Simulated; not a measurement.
A structure of Co 2H with hex-I2 stacking, 14 layers (started ferromagnetic) off equilibrium:

```xyz
14
Lattice="2.4932 0.0000 0.0000 -1.2466 2.1591 0.0000 0.0000 0.0000 28.2604" Properties=species:S:1:pos:R:3 pbc="T T T"
Co     0.0000     0.0000     0.0000
Co     0.0000     1.4394     2.0186
Co     0.0000     0.0000     4.0372
Co     0.0000     1.4394     6.0558
Co     0.0000     0.0000     8.0744
Co     0.0000     1.4394    10.0930
Co     0.0000     2.8789    12.1116
Co     0.0000     0.0000    14.1302
Co     0.0000     2.8789    16.1488
Co     0.0000     0.0000    18.1674
Co     0.0000     2.8789    20.1860
Co     0.0000     0.0000    22.2046
Co     0.0000     2.8789    24.2232
Co     0.0000     1.4394    26.2418
```
Starting moments (μB, in the order of the record's atoms Co Co Co Co Co Co Co Co Co Co Co Co Co Co): 1.7 1.7 1.7 1.7 1.7 1.7 1.7 1.7 1.7 1.7 1.7 1.7 1.7 1.7.

Method: PBE (plane waves to 420 eV, PAW). Scalar-relativistic, without spin–orbit coupling. Its k-point mesh 27×27×3, Fermi–Dirac width 0.1 eV.

Problem. What forces act on the atoms (eV/Å, in the order given), and what is the pressure?

Solution. 
```json
[
 {"atom": "Co1", "Fx": "0.000", "Fy": "0.000", "Fz": "0.064"},
 {"atom": "Co2", "Fx": "0.000", "Fy": "0.000", "Fz": "-0.008"},
 {"atom": "Co3", "Fx": "0.000", "Fy": "0.000", "Fz": "0.000"},
 {"atom": "Co4", "Fx": "0.000", "Fy": "0.000", "Fz": "0.008"},
 {"atom": "Co5", "Fx": "0.000", "Fy": "0.000", "Fz": "-0.064"},
 {"atom": "Co6", "Fx": "0.000", "Fy": "0.000", "Fz": "-0.043"},
 {"atom": "Co7", "Fx": "0.000", "Fy": "0.000", "Fz": "0.043"},
 {"atom": "Co8", "Fx": "0.000", "Fy": "0.000", "Fz": "0.064"},
 {"atom": "Co9", "Fx": "0.000", "Fy": "0.000", "Fz": "-0.008"},
 {"atom": "Co10", "Fx": "0.000", "Fy": "0.000", "Fz": "0.000"},
 {"atom": "Co11", "Fx": "0.000", "Fy": "0.000", "Fz": "0.008"},
 {"atom": "Co12", "Fx": "0.000", "Fy": "0.000", "Fz": "-0.064"},
 {"atom": "Co13", "Fx": "0.000", "Fy": "0.000", "Fz": "-0.043"},
 {"atom": "Co14", "Fx": "0.000", "Fy": "0.000", "Fz": "0.043"}
]
```

Pressure: 0.33 GPa.
